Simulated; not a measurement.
Start from AlP in the zinc blende structure (space group F-43m, No. 216; a = 5.4786 Å). Axes: x, y, z lie along the cube axes.

Computed with r2SCAN (PAW; 500 eV plane waves; without spin-orbit coupling).

Before the change:

| Item | Value |
|---|---|
| Valence-band top at Γ | 0.00, 0.00, 0.00 eV |
| Valley order | X along ⟨100⟩ 1.93 eV; L along ⟨111⟩ 3.28 eV |

One thing is altered: strain tensor (xx, yy, zz, yz, xz, xy) = (−0.44, −2.39, −1.50, +0.66, +0.74, −2.49) %; the atoms relax in the strained cell.

**Question.** What does the calculation give for the valence-band top at Γ and valley order after the change?

**Answer.** The valence-band top at Γ (three highest levels, from the VBM) changes from 0.00, 0.00, 0.00 eV to 0.00, -0.32, -0.51 eV; the valley order (the lowest conduction-band minima on the path, energy above the VBM, named in the base's zone) changes from X along ⟨100⟩ 1.93 eV; L along ⟨111⟩ 3.28 eV to X along [001] 1.42 eV; X along [010] 1.49 eV; X along [100] 1.60 eV; L along [11-1] 2.80 eV.

The levels and masses belong to the bands next to the band gap. Stability against distortions was not tested.
